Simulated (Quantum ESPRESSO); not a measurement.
# Short convergence ladders for the (111) slab of Ir (cut from a parent of space group no. 225; 3 atoms in the cell)

```xyz
3
Lattice="2.7017 0.0000 0.0000 1.3509 2.3398 0.0000 0.0000 0.0000 18.4118" Properties=species:S:1:pos:R:3 pbc="T T T"
Ir     1.3509     0.7799     7.0000
Ir     2.7017     1.5598     9.2059
Ir     0.0000     0.0000    11.4118
```

Base method: PBE, PseudoDojo standard norm-conserving (PBE) pseudopotentials (plane waves; Quantum ESPRESSO).

Base settings: ecutwfc = 70 Ry; occupations = smearing; smearing = gaussian; degauss = 0.0073499 Ry; potentials = {Ir: Ir.upf}; K_POINTS = automatic 6 6 1 0 0 0; conv_thr = 1e-10 Ry; mixing_beta = 0.3.

The count of work is k-points × plane waves × bands × iterations; it is no time. Core times come from one kind of shared machine, to one figure; runs under 30 s give none.

**The vacuum**

The mesh stays at the base's, so the ladder's end is converged at best in this setting alone.

Only quantities that move along the ladder and can be compared are tabulated.

```csv
vacuum between outermost atoms (Å),free energy less the last step's (meV/atom),largest difference of a force vector from the last step's (eV/Å),count of work / last,core time / last (rough)
3.0,-353.64,1.396,0.18,–
4.0,-71.67,0.278,0.24,–
5.0,-12.34,0.014,0.28,–
6.0,-2.47,0.002,0.28,–
7.0,-0.56,0.001,0.33,–
8.0,-0.12,0.000,0.36,–
10.0,-0.01,0.000,0.39,–
14.0,0.00,0.000,0.54,0.5
20.0,0.00,0.000,0.71,0.7
30.0,0.00,0.000,1.0,1
```

Smallest vacuum between outermost atoms (Å) that holds the forces within 0.02 eV/Å of the last step, with all finer ones: 5.0, at 0.28 of the last step's count of work; the step before is off by 0.28 eV/Å.

Smallest vacuum between outermost atoms (Å) that holds the free energy within 1 meV/atom of the last step, with all finer ones: 7.0, at 0.33 of the last step's count of work; the step before is off by 2.5 meV/atom.

**The k-point mesh**

Only quantities that move along the ladder and can be compared are tabulated.

| K_POINTS | free energy less the last step's (meV/atom) | largest difference of a force vector from the last step's (eV/Å) | count of work / last | core time / last (rough) |
|---|---|---|---|---|
| automatic 3 3 1 0 0 0 | 752.12 | 0.892 | 0.028 | – |
| automatic 4 4 1 0 0 0 | -257.48 | 0.276 | 0.037 | – |
| automatic 5 5 1 0 0 0 | 50.59 | 0.133 | 0.043 | – |
| automatic 6 6 1 0 0 0 | 29.99 | 0.032 | 0.064 | 0.08 |
| automatic 9 9 1 0 0 0 | 10.56 | 0.040 | 0.10 | 0.1 |
| automatic 12 12 1 0 0 0 | 3.72 | 0.003 | 0.16 | 0.2 |
| automatic 16 16 1 0 0 0 | 3.65 | 0.019 | 0.26 | 0.3 |
| automatic 22 22 1 0 0 0 | -0.78 | 0.017 | 0.44 | 0.5 |
| automatic 31 31 1 0 0 0 | -0.07 | 0.007 | 0.82 | 0.8 |
| automatic 36 36 1 0 0 0 | 0.00 | 0.000 | 1.0 | 1 |

Coarsest K_POINTS that holds the free energy within 0.5 meV/atom of the last step, with all finer ones: automatic 31 31 1 0 0 0; the step before is off by 0.78 meV/atom.

Coarsest K_POINTS that holds the forces within 0.01 eV/Å: not settled: the last two steps still differ by 0.007 eV/Å, over half the tolerance, so the ladder does not show it.

Two neighbours can agree and both be off: automatic 12 12 1 0 0 0 and automatic 16 16 1 0 0 0 differ by 0.07 meV/atom in the free energy, yet lie about 3.7 meV/atom from the last step.

**The plane-wave cutoff**

The mesh stays at the base's, so the ladder's end is converged at best in this setting alone.

Only quantities that move along the ladder and can be compared are tabulated.

```csv
ecutwfc,free energy less the last step's (meV/atom),largest difference of a force vector from the last step's (eV/Å),count of work / last,core time / last (rough)
35 Ry,1704.08,0.025,0.13,–
42 Ry,481.68,0.012,0.16,–
49 Ry,114.55,0.006,0.19,–
60 Ry,7.16,0.001,0.28,–
70 Ry,1.03,0.000,0.35,0.2
84 Ry,0.62,0.000,0.46,0.3
105 Ry,0.32,0.000,0.65,0.4
140 Ry,0.00,0.000,1.0,1
```

Coarsest ecutwfc that holds the free energy within 2 meV/atom of the last step, with all finer ones: 70 Ry, at 0.35 of the last step's count of work and about 0.2 of the last step's time; the step before is off by 7.2 meV/atom.

Coarsest ecutwfc that holds the forces within 0.01 eV/Å of the last step, with all finer ones: 49 Ry, at 0.19 of the last step's count of work; the step before is off by 0.012 eV/Å.

On the base run: the starting cell has typed, rounded lattice constants, without a prior relaxation at this level. The slab is cut from that crystal, and its faces are unrelaxed. Its lattice was rescaled by up to half a per cent. Spin polarisation is off. Without a gap this mesh is coarse (it stands for a supercell whose shortest in-plane vector is 16 Å).

Left out of this page: 1 run of the series outside the window shown, repeating another row's setting, or not comparable.
